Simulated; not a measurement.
Base system: TiC in the rock salt structure (space group Fm-3m, No. 225).

```xyz
2
Lattice="0.0000 2.1665 2.1665 2.1665 0.0000 2.1665 2.1665 2.1665 0.0000" Properties=species:S:1:pos:R:3 pbc="T T T"
C      0.0000     0.0000     0.0000
Ti     2.1665     2.1665     2.1665
```

Cartesian axes are those of the cell as printed.

Computed with PBE, no spin-orbit coupling.

Free-standing slabs (2 atom(s) a layer) normal to the z axis with 15 Å of vacuum; in-plane cell held at bulk.

One change was made to it. Results:

```tsv
quantity	base	after
shortest interatomic distance	2.167 Å	2.085 Å
band gap	zero	zero
```

**Question.** Name the change that was made.
(A) 2 layers
(B) 1 layer
(C) 6 layers
(D) 4 layers

**Answer.** D, 4 layers. For comparison, the shortest interatomic distance in the other runs: 1 layer gives 2.167 Å; 6 layers gives 2.077 Å; 2 layers gives 2.096 Å.

No phonon test of stability was made. The final runs are not spin-polarised. A zero or small gap of TiC can be the functional's error rather than a property of the material.
